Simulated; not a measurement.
# ZnSiP2: response to strain

Consider ZnSiP2 in the chalcopyrite structure (space group I-42d, No. 122; a = 5.419 Å, c = 10.540 Å). Axes: x, y, z lie along a, b, c of the conventional cell.

Strains are applied to the cell and any free atomic positions relax. Under the uniaxial strain along z, a and b are held at their base values.

Computed with PBE, PAW, 420 eV (no spin-orbit coupling).

Notes on the quantities. pressure: mean of the normal stresses, compression positive; energy relative to the base: free energy F.

| change | width of the top valence band | pressure | energy relative to the base | electron mass | volume per atom |
|---|---|---|---|---|---|
| base | 1.19 eV | 0.00 GPa | 0 meV/atom | 1.5 mₑ along c, 0.26 mₑ across (at Γ) | 19.34 Å³ |
| uniaxial strain ε_zz = −3.00 % | 1.33 eV | [?] | +7.4 meV/atom | 1.5 mₑ along z, 0.26 mₑ across (at Γ) | 18.76 Å³ |
| uniaxial strain ε_zz = −2.25 % | 1.30 eV | 2.02 GPa | +4.1 meV/atom | 1.7 mₑ along z, 0.26 mₑ across (at Γ) | 18.91 Å³ |
| uniaxial strain ε_zz = −1.50 % | 1.27 eV | 1.33 GPa | [?] | 1.6 mₑ along z, 0.26 mₑ across (at Γ) | 19.05 Å³ |
| uniaxial strain ε_zz = −0.75 % | 1.23 eV | 0.65 GPa | +0.5 meV/atom | 1.5 mₑ along z, 0.26 mₑ across (at Γ) | 19.20 Å³ |

Q: What belongs in the blanks?

A: 
- uniaxial strain ε_zz = −3.00 %, pressure: 2.74 GPa
- uniaxial strain ε_zz = −1.50 %, energy relative to the base: +1.8 meV/atom

The levels and masses belong to the bands next to the band gap. Effective masses come from finite differences of ±0.01 Å⁻¹. The heavy electron mass along c scatters between 1.5 and 1.7 mₑ without a steady trend, so these differences should not be read as an effect of strain. Whether these cells are dynamically stable was not tested.
